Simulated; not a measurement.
Data:

```
TlBr
1.0
    3.93947    -0.22197     0.00000
   -0.22197     3.93947     0.00000
    0.00000     0.00000     4.11276
Tl Br
1 1
Direct
  0.00000   0.00000   0.00000
  0.50000   0.50000   0.50000
```

Calculation: r2SCAN+D4 with spin-orbit coupling, rigid bands (plane waves, PAW). Condition of this run: uniaxial stress along [110] of 2 GPa (compression positive) (the target of the relaxation). Cell: cell and atoms relaxed with r2SCAN+d4, then loaded as said.

**Question.** What conductivity effective mass do dilute holes have at 300 K?

**Answer.** 0.48 (x), 0.48 (y), 0.37 (z) mₑ.

**Question.** What conductivity effective mass do dilute electrons have at 300 K?

**Answer.** 0.32 (x), 0.32 (y), 0.35 (z) mₑ.

**Question.** And the band gap?

**Answer.** 1.45 eV at this level; semilocal functionals usually fall short of the measured gap.

The masses come from the diagonal elements of the conductivity tensor. Under [110] stress x and y are not its principal axes: in the plane, holes are lighter along [110] than across it, and electrons the other way round. Rigid bands, one relaxation time for all states, no polarons. Geometry: cell and atoms relaxed with r2SCAN+D4.
